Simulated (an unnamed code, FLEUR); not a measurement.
A FLEUR input for a self-consistent single point of AlTlF₄ (P4/mmm, 6 atoms in the cell) (DFT, LDA (Vosko-Wilk-Nusair), all-electron FLAPW (FLEUR), scalar-relativistic valence):

Input of the input generator:

```
AlTlF4
&input film=f /
6.7336422026 0.0000000000 0.0000000000
0.0000000000 6.7336422026 0.0000000000
0.0000000000 0.0000000000 11.6776325070
1.0
1.0 1.0 1.0

6
13 0.0000000000 0.0000000000 0.0000000000
81 0.5000000000 0.5000000000 0.5000000000
9 0.0000000000 0.0000000000 0.7185900000
9 0.0000000000 0.0000000000 0.2814100000
9 0.5000000000 0.0000000000 0.0000000000
9 0.0000000000 0.5000000000 0.0000000000

&comp jspins=1 /
&exco xctyp='vwn' /
&kpt div1=9 div2=9 div3=5 /
&end /
```

```xml
<?xml version="1.0" encoding="UTF-8" standalone="no"?>
<fleurInput fleurInputVersion="0.39">
   <comment>
      AlTlF4                                                                                              
   </comment>
   <calculationSetup>
      <cutoffs Kmax="4.1" Gmax="16.4" GmaxXC="16.4" numbands="0"/>
      <scfLoop itmax="100" minDistance="0.00001" maxIterBroyd="15" imix="Anderson" alpha="0.05" precondParam="0.0" spinf="2.0"/>
      <coreElectrons ctail="T" frcor="F" kcrel="0" coretail_lmax="0"/>
      <xcFunctional name="vwn" relativisticCorrections="F"/>
      <magnetism jspins="1"/>
      <soc l_soc="F" theta="0.0" phi="0.0" spav="F"/>
      <expertModes spex="0" secvar="F"/>
      <geometryOptimization l_f="T" forcealpha="1.0" forcemix="BFGS" epsdisp="0.00001" epsforce="0.00001"/>
      <ldaU l_linMix="F" mixParam="0.05" spinf="1.0"/>
   </calculationSetup>
   <cell>
      <bzIntegration valenceElectrons="44.0" mode="hist" fermiSmearingEnergy="0.0001">
         <kPointListSelection listName="default-1"/>
         <!-- k-points included here -->
         <xi:include xmlns:xi="http://www.w3.org/2001/XInclude" href="kpts.xml"> </xi:include>
      </bzIntegration>
      <!-- symmetry operations included here -->
      <xi:include xmlns:xi="http://www.w3.org/2001/XInclude" href="sym.xml"> </xi:include>
      <bulkLattice scale="1.0">
         <bravaisMatrix>
            <row-1>    6.7336422025999996     0.0000000000000000     0.0000000000000000</row-1>
            <row-2>    0.0000000000000000     6.7336422025999996     0.0000000000000000</row-2>
            <row-3>    0.0000000000000000     0.0000000000000000    11.6776325070000002</row-3>
         </bravaisMatrix>
      </bulkLattice>
   </cell>
   <atomSpecies>
      <species name="Aluminum (Al)" element="Al" atomicNumber="13">
         <mtSphere radius="1.68" gridPoints="579" logIncrement="0.019"/>
         <atomicCutoffs lmax="6" lnonsphr="4"/>
         <electronConfig flipSpins="F">
            <coreConfig>(1s1/2) (2s1/2) (2p1/2) (2p3/2)</coreConfig>
            <valenceConfig>(3s1/2) (3p1/2) (3p3/2)</valenceConfig>
            <stateOccupation state="(3p1/2)" spinUp="0.1666666666667" spinDown="0.1666666666667"/>
            <stateOccupation state="(3p3/2)" spinUp="0.3333333333333" spinDown="0.3333333333333"/>
         </electronConfig>
         <energyParameters s="3" p="3" d="3" f="4"/>
      </species>
      <species name="Thallium (Tl)" element="Tl" atomicNumber="81">
         <mtSphere radius="2.68" gridPoints="925" logIncrement="0.015"/>
         <atomicCutoffs lmax="10" lnonsphr="8"/>
         <electronConfig flipSpins="F">
            <coreConfig>(1s1/2) (2s1/2) (2p1/2) (2p3/2) (3s1/2) (3p1/2) (3p3/2) (4s1/2) (3d3/2) (3d5/2) (4p1/2) (4p3/2) (5s1/2) (4d3/2) (4d5/2) (4f5/2) (4f7/2) (5p1/2) (5p3/2)</coreConfig>
            <valenceConfig>(6s1/2) (5d3/2) (5d5/2) (6p1/2) (6p3/2)</valenceConfig>
            <stateOccupation state="(6p1/2)" spinUp="0.1666666666667" spinDown="0.1666666666667"/>
            <stateOccupation state="(6p3/2)" spinUp="0.3333333333333" spinDown="0.3333333333333"/>
         </electronConfig>
         <energyParameters s="6" p="6" d="6" f="5"/>
         <lo type="SCLO" l="2" n="5" eDeriv="0"/>
      </species>
      <species name="Fluorine (F)" element="F" atomicNumber="9">
         <mtSphere radius="1.45" gridPoints="503" logIncrement="0.021"/>
         <atomicCutoffs lmax="6" lnonsphr="4"/>
         <electronConfig flipSpins="F">
            <coreConfig>(1s1/2)</coreConfig>
            <valenceConfig>(2s1/2) (2p1/2) (2p3/2)</valenceConfig>
            <stateOccupation state="(2p1/2)" spinUp="0.8333333333333" spinDown="0.8333333333333"/>
            <stateOccupation state="(2p3/2)" spinUp="1.6666666666667" spinDown="1.6666666666667"/>
         </electronConfig>
         <energyParameters s="2" p="2" d="3" f="4"/>
      </species>
   </atomSpecies>
   <atomGroups>
      <atomGroup species="Aluminum (Al)">
         <relPos label="                   1">.0000000000 .0000000000 .0000000000</relPos>
         <force calculate="T" relaxXYZ="TTT"/>
      </atomGroup>
      <atomGroup species="Thallium (Tl)">
         <relPos label="                   2">1.000/2.000 1.000/2.000 1.000/2.000</relPos>
         <force calculate="T" relaxXYZ="TTT"/>
      </atomGroup>
      <atomGroup species="Fluorine (F)">
         <relPos label="                   3">.0000000000 .0000000000 -.2814100000</relPos>
         <relPos label="                   4">.0000000000 .0000000000 .2814100000</relPos>
         <force calculate="T" relaxXYZ="TTT"/>
      </atomGroup>
      <atomGroup species="Fluorine (F)">
         <relPos label="                   5">1.000/2.000 .0000000000 .0000000000</relPos>
         <relPos label="                   6">.0000000000 1.000/2.000 .0000000000</relPos>
         <force calculate="T" relaxXYZ="TTT"/>
      </atomGroup>
   </atomGroups>
   <output dos="F" band="F" slice="F">
      <checks vchk="F" cdinf="F"/>
      <bandDOS minEnergy="-.5*Htr" maxEnergy="0.5*Htr" sigma="0.015" storeEVData="T"/>
      <vacuumDOS vacdos="F" integ="F" star="F" nstars="0" locx1="0.0" locy1="0.0" locx2="0.0" locy2="0.0" nstm="0" tworkf="0.0"/>
      <unfoldingBand unfoldBand="F" supercellX="1" supercellY="1" supercellZ="1"/>
      <plotting iplot="0" polar="F">
         <plot TwoD="T" vec1="  1.0  0.0  0.0" vec2="  0.0  1.0  0.0" vec3="  0.0  0.0  1.0" zero="  0.0  0.0  0.0" file="plot"/>
      </plotting>
      <chargeDensitySlicing numkpt="0" minEigenval="0.0" maxEigenval="0.0" nnne="0" pallst="F"/>
      <specialOutput eonly="F"/>
      <magneticCircularDichroism mcd="F" energyLo="-10.0" energyUp="0.0"/>
   </output>
  <!-- We include the file relax.xml here to enable relaxations (see documentation) -->
  <xi:include xmlns:xi="http://www.w3.org/2001/XInclude" href="relax.xml"> <xi:fallback/> </xi:include>
</fleurInput>
```

**Question.** Give the unnamed-code input for the same structure, mesh and functional, with occupations that suit an insulator.

**Answer.** One input that does it (others would too):

Unnamed-code input:
```yaml
crystal:
  lattice:
    - [3.563290, 0.000000, 0.000000]
    - [0.000000, 3.563290, 0.000000]
    - [0.000000, 0.000000, 6.179537]
  atoms:
    - { symbol: Al, position: [0.000000, 0.000000, 0.000000] }
    - { symbol: Tl, position: [0.500000, 0.500000, 0.500000] }
    - { symbol: F, position: [0.000000, 0.000000, 0.718590] }
    - { symbol: F, position: [0.000000, 0.000000, 0.281410] }
    - { symbol: F, position: [0.500000, 0.000000, 0.000000] }
    - { symbol: F, position: [0.000000, 0.500000, 0.000000] }
kpoints:
  mp_grid: { grid: [9, 9, 5] }
hamiltonian:
  xc: lda
  pseudopotentials: { paw: { folder: ./paw }, kind: paw }
scf:
  occupations: { method: fixed }
output:
  forces: true
  eigenvalues: true
  stress: true
```

Basis, cutoffs, solver keys and any potentials are the target program's own. This input uses DFT, LDA (PW92), plane waves, PAW files made with PBE. LDA parametrisations can differ slightly between programs. Fixed occupations stand in for FLEUR's smearing of 0.0001 Htr: the crystal has a gap of about 4 eV at this level, so both fill the same bands. A metal would need a smearing here too.

The starting cell comes from a database of computed structures (which also holds hypothetical and non-ambient phases and stackings), without a prior relaxation at this level. For this run, on top of that: lattice scaled by 0.98.
